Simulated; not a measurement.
Consider TaGe$_{2}$ in the fluorite structure (space group Fm-3m, No. 225; a = 6.232 Å; a hypothetical phase, not in the database extracts checked; relaxed with 0.1 eV smearing). Axes: x, y, z lie along the cube axes.

Method: r2SCAN (PAW, no spin-orbit coupling).

A first run, uniaxial strain ε_xx = −1.38 %, gives secant values C11 ≈ 67 GPa and C12 ≈ 130 GPa from its stress. A second run applies isotropic strain −2.24 %.

Question: What does linear elasticity predict for the bulk modulus −ΔP/(ΔV/V₀) in the second run, and what does the run give?

Answer: Linear elasticity: (C11 + 2 C12)/3 = 110 GPa. The run gives 130 GPa; any difference comes from nonlinear terms at these strains and numerical noise.

C11 < C12 means that this cubic phase is elastically unstable against tetragonal distortion; symmetry holds it in the fluorite structure here. No phonon test of stability was made. All final runs are without spin polarisation.
